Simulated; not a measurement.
The parent structure is TaS$_{2}$ in the CdI2 type structure (space group P-3m1, No. 164; layered, stacked along the Cartesian z axis).

```
CELL_PARAMETERS angstrom
      3.36644     0.00000     0.00000
     -1.68322     2.91543     0.00000
      0.00000     0.00000     5.95434
ATOMIC_POSITIONS crystal
  Ta 0.00000 0.00000 0.00000
  S  0.33333 0.66667 0.25511
  S  0.66667 0.33333 0.74489
```

Calculations: r2SCAN+rVV10, scalar-relativistic without spin-orbit coupling.

One change was made to it. Results:

```
quantity                             base       after
-----------------------------  ----------  ----------
density                        6.96 g/cm³  7.96 g/cm³
shortest interatomic distance    246.7 pm    243.6 pm
c/a ratio                           1.769       1.676
```

Which change produced these results?
A) pressure 45 GPa
B) pressure −1 GPa
C) pressure 9 GPa

C, pressure 9 GPa. For comparison, the density in the other runs: pressure 45 GPa gives 9.93 g/cm³; pressure −1 GPa gives 6.74 g/cm³.

Load acts through the strain it causes; cell and atoms are relaxed under it. Whether these cells are dynamically stable was not tested. No other phases were tried under pressure. All final runs are without spin polarisation. An odd electron count without spin: TaS2.
